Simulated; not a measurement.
Defect: interstitial Au in silicon, charge state +1. These are PBE, PAW (plane waves to 420 eV) values and carry that method's errors.

Settings: 216 host sites, the relaxed PBE lattice, one k-point at (0.250, 0.250, 0.250), smearing 0.01 eV, spin-restricted, no image-charge correction. No zero-point or tunnelling terms. Spin-orbit coupling is left out. The charge state is imposed; whether it is stable for some Fermi level was not computed. Sites that were not tried may lie lower.

Barriers: single points on a 2×2×2 k-point mesh shifted by half a step at the bands' geometries.

The step: a direct jump of one Au atom; the atom moves 1.92 Å along (0.25, -0.25, 0.00) of the unit cell; the moving atom starts with neighbours 4 Si at 2.46, 2 Si at 2.47 Å and ends with 4 Si at 2.46, 2 Si at 2.47 Å.

Q: What is the computed migration barrier of this step (PBE, PAW)?

A: 0.078 eV, the same both ways. At the saddle the moving atom has neighbours Si at 2.49, Si at 2.51, 2 Si at 2.53, Si at 2.73, 2 Si at 2.78, 2 Si at 2.81, Si at 2.86 Å. The saddle point's order was not checked, and it lies on a symmetry element of the cell, where a band can be held.
